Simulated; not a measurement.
By PBEsol, the system below comes out a metal.

Number of open channels of spin up (imposed ferromagnetic order) at the Fermi level over the two-dimensional zone of Co (P6_3/mmc, hcp (Mg type), 2 atoms a cell, 10.6 Å³ an atom, -6 GPa at this level), current along the normal of (001), in fractions of the in-plane reciprocal vectors; no spin-orbit coupling.

Level of theory: PBEsol (plane waves, PAW).

```
|0000000000000000000000000000000000000000|
|0009900000000000009990000000000000000000|
|0009555555555555555559000000000000000000|
|0005555555555555555555500000000000000000|
|0005555555555555555555555000000000000000|
|0005555555555555555555555550000000000000|
|0005555555555555555555555555000000000000|
|0005555555555555555555555555550000000000|
|0005555555555555555555555555555500000000|
|0005555555555555555555555555555550000000|
|0005555555555555555555555555555555500000|
|0009555555555555555005555555555555559000|
|0000955555555555555555555555555555555900|
|0000000555555555555555555555555555555000|
|0000000055555555555555555555555555555000|
|0000000000555555555555555555555555555000|
|0000000000005555555555555555555555555000|
|0000000000000555555555555555555555555000|
|0000000000000005555555555555555555555000|
|0000000000000000055555555555555555555000|
|0000000000000000005555555555555555555000|
|0000000000000000000999555555555555559900|
|0000000000000000000000000000000000000000|
|0000000000000000000000000000000000000000|
```
Scale: ten equal steps from 0 (start of '0') to 2 (end of '9'), in the order '0123456789'; x runs from -0.500 to 0.479, y from -0.500 (bottom) to 0.479 (top).

Q: The cell's area is 5.29 Å². Estimate the mean number of channels and the conductance per area of one spin.

A: Mean 0.58 channels, 44 % of the zone closed; G/A = 3.874 × 10⁻⁵ S × 0.58 / 5.29 Å² = 0.42 × 10¹⁵ S/m².
